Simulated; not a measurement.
Structure of amorphous Al40La4Ni6 (periodic cell):

```
CELL_PARAMETERS angstrom
      9.63521     0.00000     0.00000
      0.00000     9.63521     0.00000
      0.00000     0.00000     9.63521
ATOMIC_POSITIONS crystal
  Al 0.14153 0.34166 0.20615
  Al 0.65915 0.65352 0.48371
  Al 0.80462 0.71908 0.24787
  Al 0.06414 0.82418 0.01002
  Al 0.14806 0.62035 0.58151
  Al 0.63643 0.88474 0.64191
  Al 0.81013 0.28233 0.68133
  Al 0.28703 0.05473 0.06236
  Al 0.66903 0.38995 0.35621
  Al 0.56872 0.64172 0.82261
  Al 0.32034 0.75757 0.11614
  Al 0.06084 0.01494 0.23007
  Al 0.31581 0.29933 0.64714
  Al 0.86965 0.43073 0.15912
  Al 0.07376 0.14022 0.61431
  Al 0.37916 0.01957 0.59929
  Al 0.06717 0.50026 0.97997
  Al 0.82936 0.97499 0.37633
  Al 0.28916 0.31902 0.92893
  Al 0.28962 0.17652 0.37681
  Al 0.63077 0.15084 0.51281
  Al 0.71582 0.40240 0.92210
  Al 0.82860 0.65026 0.97232
  Al 0.84569 0.89323 0.83659
  Al 0.61344 0.83390 0.01291
  Al 0.92453 0.23332 0.38791
  Al 0.92706 0.51778 0.42682
  Al 0.13300 0.89402 0.73196
  Al 0.27897 0.62312 0.85097
  Al 0.56340 0.42327 0.64017
  Al 0.92554 0.79656 0.56502
  Al 0.38728 0.87973 0.85157
  Al 0.81303 0.57012 0.69952
  Al 0.09599 0.63101 0.22706
  Al 0.04906 0.41213 0.72364
  Al 0.73320 0.16650 0.17881
  Al 0.20625 0.84049 0.41053
  Al 0.55836 0.57168 0.10707
  Al 0.46017 0.29171 0.15781
  Al 0.40592 0.73392 0.60272
  La 0.37002 0.52241 0.37669
  La 0.51764 0.92577 0.30854
  La 0.98164 0.17380 0.94655
  La 0.57684 0.12993 0.86937
  Ni 0.02026 0.67961 0.79461
  Ni 0.82730 0.93094 0.10797
  Ni 0.30165 0.50544 0.08599
  Ni 0.25850 0.09967 0.80632
  Ni 0.12676 0.35753 0.47896
  Ni 0.83929 0.03564 0.62671
```

Calculation: PBE, scalar-relativistic without spin-orbit coupling (plane waves to 420 eV, PAW). Neutral PBE cell, which sets pressure and energy: sampling: a 2×2×2 Γ-centred mesh; Fermi-Dirac width 0.1 eV; no spin polarisation.

It comes from a melt-quench run on a machine-learned potential (CHGNet), relaxed afterwards by DFT. The hot cell started wider than the set density and was brought back towards it in steps. It is the lowest in DFT energy of 2 quenches. It is a model cell: composition and starting density were chosen by hand, and all elements were melted together. No dispersion term was used. Its density started from a set value of 3.74 and ended at 3.69 g/cm³. Cooling (nominally 170 K/ps over its main leg) ran many orders faster than in experiment, which tends to leave more defects and strain. One small periodic cell is one sample of the glass; other quenches scatter about these values. The volume was free in the relaxation, at fixed shape.

Q: Give the pressure and the spacing of the highest filled and lowest empty levels.

A: 
```json
{
 "Pressure on a 2×2×2 Γ-centred mesh": "0.03 GPa",
 "Largest force and stress component on that mesh (the relaxation ran on one k-point at (1/4, 1/4, 1/4))": "0.28 eV/Å and 2.1 GPa",
 "Gap on a 2×2×2 Γ-centred mesh (PBE)": "none: the bands overlap by 0.41 eV (a metal)"
}
```

Bonds are counted up to Al-Al 3.00 Å, Al-La 3.61 Å, Al-Ni 2.86 Å, La-La 4.55 Å, La-Ni 3.64 Å, Ni-Ni 2.73 Å.
